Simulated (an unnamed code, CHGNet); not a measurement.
For TaSi2 (P6₄22, No. 181), the machine-learned potential CHGNet 0.3.0 (trained on PBE and PBE+U data) gives:

| Item | Result |
|---|---|
| lattice constant a | 4.810 Å |
| c axis length | 6.589 Å |

Problem. What does r²SCAN+rVV10 (unnamed code, plane waves, PAW) give for the same quantities?

Solution. 
- lattice constant a: 4.769 Å (decreases by 0.9 %)
- lattice parameter c: 6.549 Å (drops by 0.6 %)

Changes are worked out from the printed values.

Unless a cell is named, each level is at its own relaxed cell (CHGNet 0.3.0 14.67, r²SCAN+rVV10 14.33 Å³/atom).

Levels without +SOC leave out spin–orbit coupling, which shifts energies and cells of such heavy elements.

The unnamed code's density-functional and Hartree–Fock values are scalar-relativistic unless marked +SOC, with PAW data made under PBE.
